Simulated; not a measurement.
Given:

```
SnS
1.0
    4.07998     0.00000     0.00000
    0.00000     4.31556     0.00000
    0.00000     0.00000    18.86692
Sn S
2 2
Direct
  0.75000   0.89652   0.57555
  0.25000   0.39652   0.42445
  0.25000   0.47808   0.56057
  0.75000   0.97808   0.43943
```

All values below come from PBE, rigid bands (plane waves, PAW, scalar-relativistic). Cell: cell and atoms relaxed with PBE.

**Question.** What conductivity effective mass do dilute electrons have at 300 K?

**Answer.** 0.23 (x), 0.20 (y) mₑ.

**Question.** What conductivity effective mass do dilute holes have at 300 K?

**Answer.** 0.31 (x), 0.25 (y) mₑ.

**Question.** And the band gap?

**Answer.** 1.50 eV at this level; semilocal functionals usually fall short of the measured gap.

Rigid bands, one relaxation time for all states, no polarons. Spin-orbit coupling is left out.
